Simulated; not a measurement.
A working input for the (100) slab of Nb3Sn (cut from a parent of space group no. 223; 8 atoms in the cell) (DFT, PBEsol, plane waves, PAW files made with PBE):

Input:
```yaml
# Nb3Sn
crystal:
  lattice:
    - [5.324560, 0.000000, 0.000000]
    - [0.000000, 5.324560, 0.000000]
    - [0.000000, 0.000000, 13.993400]
  atoms:
    - { symbol: Nb, position_ang: [0.013104, 2.623704, 5.094857] }
    - { symbol: Nb, position_ang: [-0.010207, 2.724482, 7.637444] }
    - { symbol: Nb, position_ang: [4.024537, 0.044966, 6.327955] }
    - { symbol: Nb, position_ang: [1.344089, -0.003110, 6.393207] }
    - { symbol: Nb, position_ang: [2.694760, 4.001524, 8.944455] }
    - { symbol: Nb, position_ang: [2.616862, 1.305880, 8.924081] }
    - { symbol: Sn, position_ang: [-0.056707, 0.025515, 8.996413] }
    - { symbol: Sn, position_ang: [2.684957, 2.588444, 6.317698] }
basis:
  ecutwfc: 420.0 eV
kpoints:
  mp_grid: { grid: [4, 4, 1] }
hamiltonian:
  xc: pbesol
  pseudopotentials: { paw: { folder: ./paw }, kind: paw }
scf:
  occupations: { method: fermi_dirac, width: 0.136 eV }
output:
  forces: true
  eigenvalues: true
  stress: true
```

The run converged in 11 iterations: free energy E − TS (on the zero of these files) -38866.0738 eV; Fermi level (on the code's own zero) 4.14 eV; pressure averaged over the cell with its vacuum -4.53 GPa; largest force (vector length) 1.369 eV/Å. Each of these slips is then made, one at a time:

(1)
the Cartesian positions (in Å) typed under `position`, which reads them as fractional

(2)
```diff
+efield:
+  axis: 1
+  dipole_correction: true
-  stress: true
```

Q: Predict the outcome of each change.

A: 
(1) Fractional and Cartesian coordinates mixed up. The run converged in 17 iterations without an error; against the sound input the free energy goes up by 7.08 eV/atom and the largest force goes from 1.369 to 118.6 eV/Å.

(2) A dipole correction along a periodic direction. The run converged in 16 iterations without an error; against the sound input the free energy goes up by 1.87 eV/atom and the largest force goes from 1.369 to 53.31 eV/Å.

The starting cell comes from a database of computed structures (which also holds hypothetical and non-ambient phases and stackings), without a prior relaxation at this level. The slab is cut from that crystal, and its faces are unrelaxed. Its atoms were displaced at random. Spin polarisation is off. In the base run, forces exceed 1 eV/Å.

Left out of this page: 3 runs of the series outside the window shown, repeating another row's setting, or not comparable.
